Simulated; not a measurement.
WC, element substitutions

The reference is WC (space group P-6m2, No. 187; a = 2.898 Å, c = 2.828 Å).

Each row replaces one element on all its sites; cell and atoms are relaxed.

The values are results of plane-wave PAW DFT at the PBEsol level (unnamed code 420 eV), no SOC, not measurements.

Candidates:
(a) C → Si
(b) C → Ir
(c) C → Pb

Before the change:

The C/a ratio comes out as 0.976.

**Question.** Order them by c/a ratio, highest first.

**Answer.** (c) C → Pb (1.402), (a) C → Si (1.130), (b) C → Ir (0.696)

Swap products start from the parent's structure and symmetry; they can be hypothetical, and stability was not tested. No spin polarisation for WSi, IrW and PbW.
